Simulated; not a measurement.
A geometry from early in the relaxation of one CO on a Cu slab with (111) faces (15 atoms a cell, 5 planes), at the in-plane lattice given, started with C 1.8 Å from Cu.

```
CELL_PARAMETERS angstrom
      4.42133     0.00000     0.00000
      2.21066     3.82898     0.00000
      0.00000     0.00000    28.50000
ATOMIC_POSITIONS crystal
  Cu 0.00000 0.33333 0.28070
  Cu 0.00000 0.00000 0.35383
  Cu 0.33347 0.99455 0.42653
  Cu 0.99838 0.32795 0.50011
  Cu 0.99821 0.00106 0.57335
  Cu 0.33333 0.66667 0.28070
  Cu 0.33333 0.33333 0.35383
  Cu 0.66734 0.32839 0.42651
  Cu 0.33063 0.66024 0.50018
  Cu 0.33166 0.33485 0.57507
  Cu 0.66667 0.00000 0.28070
  Cu 0.66667 0.66667 0.35383
  Cu 0.99908 0.66223 0.42650
  Cu 0.66282 0.99610 0.50019
  Cu 0.66517 0.66840 0.57342
  C  0.33341 0.33250 0.63951
  O  0.33342 0.33230 0.67993
```

Model: 17-atom slab, 9x9x1 mesh, Fermi-Dirac 0.1 eV, dipole correction, one frame; no symmetry held; no spin, no spin-orbit, no U, no dispersion correction.

### Question
Which of the free atoms feel forces over three tenths of the largest with PBE, and what are they? Held atoms (counted from 1): 1, 2, 6, 7, 11, 12.

### Answer


```tsv
atom	Fx (eV/Å)	Fy	Fz
Cu15	-0.02	-0.03	-0.23
Cu5	0.00	-0.01	-0.22
C16	-0.01	0.01	0.21
Cu4	0.07	0.03	0.11
Cu13	-0.02	0.07	0.10
Cu3	-0.04	-0.05	0.09
Cu8	0.06	0.01	0.10
Cu9	0.00	-0.02	0.10
Cu14	0.00	0.05	0.09
```
